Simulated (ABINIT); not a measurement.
**Input and output of a self-consistent single point for Cs3Sb (I4mm, 4 atoms in the cell) (ABINIT)**

Method: LDA (PW92), norm-conserving pseudopotentials (PseudoDojo nc-sr-04 LDA standard) (plane waves; ABINIT).

The input file:

```
# Cs3Sb, PseudoDojo nc-sr-04 LDA standard
pp_dirpath "./"
pseudos "Cs.upf, Sb.upf"
acell 12.2924984401 12.2924984401 12.2924984401
rprim
        -0.0000000000    0.7071067812    0.7071067812
         0.7071067812   -0.0000000000    0.7071067812
         0.7071067812    0.7071067812   -0.0000000000
natom 4
ntypat 2
znucl 55 51
typat 1 1 1 2
xred
         0.7500000000    0.7500000000    0.7500000000
         0.2500000000    0.2500000000    0.2500000000
         0.5054350000    0.5054350000    0.4945650000
         0.0000000000    0.0000000000    0.0000000000
ecut 1143 eV
occopt 3
tsmear 0.02 eV
nband 28
kptopt 1
ngkpt 2 2 2
nshiftk 1
shiftk 0 0 0
nstep 50
tolvrs 1.0e-10
prtwf 0
prtden 0
enunit 1
```

Output, abridged:

```
 Symmetries : space group I4 m m (#107); Bravais tI (body-center tetrag.)

 -outvars: echo values of preprocessed input variables --------
            acell      1.2292498440E+01  1.2292498440E+01  1.2292498440E+01 Bohr
             ecut      4.20044789E+01 Hartree
           enunit           1
              ixc       -1012
         kptrlatt        2    0    0      0    2    0      0    0    2
          kptrlen      2.45849969E+01
            natom           4
            nband          28
            ngfft          72      72      72
             nkpt           4
            nstep          50
             nsym           8
           ntypat           2
           occopt           3
            rprim     -0.0000000000E+00  7.0710678120E-01  7.0710678120E-01
                       7.0710678120E-01 -0.0000000000E+00  7.0710678120E-01
                       7.0710678120E-01  7.0710678120E-01 -0.0000000000E+00
          spgroup         107
           tolvrs      1.00000000E-10
           tsmear      7.34986508E-04 Hartree
            typat      1  1  1  2
             xred      7.5000000000E-01  7.5000000000E-01  7.5000000000E-01
                       2.5000000000E-01  2.5000000000E-01  2.5000000000E-01
                       5.0543500000E-01  5.0543500000E-01  4.9456500000E-01
                       0.0000000000E+00  0.0000000000E+00  0.0000000000E+00
            znucl       55.00000   51.00000

== DATASET  1 ==================================================================

 Real(R)+Recip(G) space primitive vectors, cartesian coordinates (Bohr,Bohr^-1):
 R(1)=  0.0000000  8.6921090  8.6921090  G(1)= -0.0575234  0.0575234  0.0575234
 R(2)=  8.6921090  0.0000000  8.6921090  G(2)=  0.0575234 -0.0575234  0.0575234
 R(3)=  8.6921090  8.6921090  0.0000000  G(3)=  0.0575234  0.0575234 -0.0575234
 Unit cell volume ucvol=  1.3134256E+03 bohr^3
 Angles (23,13,12)=  6.00000000E+01  6.00000000E+01  6.00000000E+01 degrees

 getcut: wavevector=  0.0000  0.0000  0.0000  ngfft=  72  72  72
         ecut(hartree)=     42.004   => boxcut(ratio)=   2.00761

12 -1012 3 -1 2328                            pspcod,pspxc,lmax,lloc,mmax
     nproj     2     2     2     2

12 -1012 2 -1 1418                            pspcod,pspxc,lmax,lloc,mmax
     nproj     2     2     2     0

   3.83295693E+03                                ecore*ucvol(ha*bohr**3)

_setup2: Arith. and geom. avg. npw (full set) are   17074.375   17074.307

--- !BeginCycle
solver: {iscf: 7, nstep: 50, nline: 4, wfoptalg: 0, }
tolerances: {tolvrs: 1.00E-10, }
...

     iter   Etot(hartree)      deltaE(h)  residm     vres2
 ETOT  1  -159.70028761884    -1.597E+02 6.451E-01 8.217E+01
 ETOT  2  -160.95404647177    -1.254E+00 1.209E-02 2.660E+03
 ETOT  3  -160.99473984733    -4.069E-02 3.054E-03 1.824E+03
 ETOT  4  -161.07453336036    -7.979E-02 5.321E-02 6.449E+00
 ETOT  5  -161.07326869691     1.265E-03 1.421E-03 7.171E+01
 ETOT  6  -161.07633908291    -3.070E-03 1.791E-04 3.279E+00
   [... 7 lines left out ...]
 ETOT 14  -161.07650203433    -1.424E-11 1.319E-07 3.310E-07
 ETOT 15  -161.07650203435    -1.722E-11 1.901E-07 2.283E-08
 ETOT 16  -161.07650203435     2.700E-12 1.328E-07 7.093E-09
 ETOT 17  -161.07650203436    -8.129E-12 1.945E-07 4.053E-10
 ETOT 18  -161.07650203434     1.086E-11 1.348E-07 6.585E-12

 At SCF step   18       vres2   =  6.59E-12 < tolvrs=  1.00E-10 =>converged.

 Cartesian components of stress tensor (hartree/bohr^3)
  sigma(1 1)=  4.43080495E-05  sigma(3 2)=  0.00000000E+00
  sigma(2 2)=  4.43080495E-05  sigma(3 1)=  0.00000000E+00
  sigma(3 3)=  4.43048453E-05  sigma(2 1)=  0.00000000E+00

 ----iterations are completed or convergence reached----

 reduced coordinates (array xred) for    4 atoms
       0.750000000000      0.750000000000      0.750000000000
       0.250000000000      0.250000000000      0.250000000000
       0.505435000000      0.505435000000      0.494565000000
       0.000000000000      0.000000000000      0.000000000000
 cartesian forces (eV/Angstrom) at end:
    1      0.00000000000000    -0.00000000000000     0.01929104394225
    2     -0.00000000000000     0.00000000000000     0.01929104394225
    3      0.00000000000000    -0.00000000000000    -0.00627463370911
    4      0.00000000000000    -0.00000000000000    -0.03230745417538
 frms,max,avg= 1.2340419E-02 3.2307454E-02   0.000E+00  0.000E+00 -3.500E-08 e/A
 length scales= 12.292498440100 12.292498440100 12.292498440100 bohr
              =  6.504910011129  6.504910011129  6.504910011129 angstroms
 Fermi (or HOMO) energy (eV) =   4.38637   Average Vxc (eV)=  -8.39750
 Eigenvalues (   eV  ) for nkpt=   4  k points:
 kpt#   1, nband= 28, wtk=  0.12500, kpt=  0.0000  0.0000  0.0000 (reduced coord)
 -22.79126  -22.79117  -22.79117  -22.78754  -22.78743  -19.48434  -18.53275  -18.49180
  -6.35722   -6.35722   -6.35432   -5.50244   -5.50095   -5.50095   -5.07722   -5.07647
  -5.07647   -3.15956    3.73712    3.73712    3.73764    4.58389    5.14737    5.15028
   7.16136    7.16260    7.16260    8.95797
 prteigrs : prtvol=0 or 1, do not print more k-points.

--- !EnergyTerms
comment             : Components of total free energy in Hartree
kinetic             :  6.85706899313280E+01
hartree             :  3.80361757984917E+01
xc                  : -4.29464628872994E+01
Ewald energy        : -9.51784469266836E+01
psp_core            :  2.91829003294584E+00
local_psp           : -1.23577016181566E+02
non_local_psp       : -8.89973157922917E+00
internal            : -1.61076501812012E+02
'-kT*entropy'       : -2.22332056540000E-07
total_energy        : -1.61076502034344E+02
total_energy_eV     : -4.38311452768261E+03
band_energy         : -1.56723285804907E+01
...

-Cartesian components of stress tensor (GPa)         [Pressure= -1.3036E+00 GPa]
- sigma(1 1)=  1.30358760E+00  sigma(3 2)=  0.00000000E+00
- sigma(2 2)=  1.30358760E+00  sigma(3 1)=  0.00000000E+00
- sigma(3 3)=  1.30349333E+00  sigma(2 1)=  0.00000000E+00

 Calculation completed.
```

The run converged in 18 iterations.

The starting cell comes from a database of computed structures (which also holds hypothetical and non-ambient phases and stackings), without a prior relaxation at this level. Its lattice was rescaled by up to half a per cent. One atom was moved a little off its site on purpose.

Cost on one core of a shared machine: roughly 80 s.
